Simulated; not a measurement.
Band offset of MgSe/CdS (001) on Ge by the potential line-up, from a (001) superlattice of 6 double layers of MgSe and 6 of CdS (both in the zinc blende type), in-plane lattice that of Ge; the last plane of CdS is replaced by that of MgSe, so both interfaces are alike; the cell holds Mg6Se7Cd6S5 (MgSe and CdS held in this type, which need not be the stable form). Offsets are the edge of CdS less that of MgSe.

Methods: PBE (plane waves to 420 eV, PAW); HSE06 (plane waves to 420 eV, PAW). Geometries and values that name no level are of the first. Spin–orbit coupling is left out; PBE gaps are too small against experiment. Its k-point mesh 6×6×1, Fermi–Dirac width 0.01 eV. HSE06 ran on meshes of its own (5×5×3); its edges and gaps are taken over the mesh and over extra points off it, mostly where PBE has its edges.

```json
[
 {"quantity (eV)": "valence edge over the bulk's mean potential (HSE06)", "MgSe": "-0.122", "CdS": "0.470"},
 {"quantity (eV)": "conduction edge over the same (HSE06)", "MgSe": "3.384", "CdS": "2.481"}
]
```

In the superlattice the mean electrostatic potential energy in CdS lies -0.293 eV against that in MgSe (PBE).

Work out the offsets and the type of alignment.

Valence: 0.470 − (-0.122) + (-0.293) = +0.299 eV. Conduction: 2.481 − (3.384) + (-0.293) = -1.196 eV. The junction is type I (straddling).
